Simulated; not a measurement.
Response to strain in HfO2

Take HfO$_{2}$ in the fluorite structure (space group Fm-3m, No. 225; a = 5.0981 Å) as the base. Axes: x, y, z lie along the cube axes.

Strains are applied to the cell and any free atomic positions relax; under biaxial strain the out-of-plane vector relaxes too.

Method: PBE (plane waves to 420 eV, PAW, no spin-orbit coupling), earlier PAW set.

Notes on the quantities. energy relative to the base: free energy F; pressure: mean of the normal stresses, compression positive.

```json
[
 {"variant": "base", "space group": "Fm-3m (No. 225)", "energy relative to the base": "0 meV/atom", "volume per atom": "11.04 Å³", "gap character": "direct at X", "pressure": "0.0 kbar"},
 {"variant": "biaxial strain −0.55 %, plane normal [001], relaxed out of plane", "space group": "I4/mmm (No. 139)", "energy relative to the base": "+1.3 meV/atom", "volume per atom": "10.94 Å³", "gap character": "direct at X", "pressure": "22.7 kbar"},
 {"variant": "biaxial strain +1.57 %, plane normal [001], relaxed out of plane", "space group": "I4/mmm (No. 139)", "energy relative to the base": "+10 meV/atom", "volume per atom": "11.33 Å³", "gap character": "indirect, M → X", "pressure": "-60.2 kbar"},
 {"variant": "isotropic strain −1.98 %", "space group": "Fm-3m (No. 225)", "energy relative to the base": "+32 meV/atom", "volume per atom": "10.40 Å³", "gap character": "direct at X", "pressure": "167.5 kbar"},
 {"variant": "isotropic strain −1.37 %", "space group": "Fm-3m (No. 225)", "energy relative to the base": "+15 meV/atom", "volume per atom": "10.59 Å³", "gap character": "direct at X", "pressure": "111.1 kbar"},
 {"variant": "isotropic strain −0.69 %", "space group": "Fm-3m (No. 225)", "energy relative to the base": "+3.7 meV/atom", "volume per atom": "10.82 Å³", "gap character": "direct at X", "pressure": "53.4 kbar"},
 {"variant": "isotropic strain +0.81 %", "space group": "Fm-3m (No. 225)", "energy relative to the base": "+4.9 meV/atom", "volume per atom": "11.31 Å³", "gap character": "direct at X", "pressure": "-56.5 kbar"},
 {"variant": "isotropic strain +5.35 %", "space group": "Fm-3m (No. 225)", "energy relative to the base": "+185 meV/atom", "volume per atom": "12.91 Å³", "gap character": "direct at X", "pressure": "-276.3 kbar"},
 {"variant": "uniaxial strain ε_xx = −4.68 %", "space group": "I4/mmm (No. 139)", "energy relative to the base": "+44 meV/atom", "volume per atom": "10.53 Å³", "gap character": "indirect, M → Γ", "pressure": "131.5 kbar"},
 {"variant": "uniaxial strain ε_zz = +4.03 %", "space group": "I4/mmm (No. 139)", "energy relative to the base": "+29 meV/atom", "volume per atom": "11.49 Å³", "gap character": "indirect, X → Γ", "pressure": "-88.9 kbar"}
]
```

Spin-orbit coupling, missing from the scalar runs, can matter with Hf. Whether these cells are dynamically stable was not tested. This is not the structure that HfO2 has at room temperature and ambient pressure. k-point labels follow each cell's own Brillouin zone.

The program is an electronic-structure code.
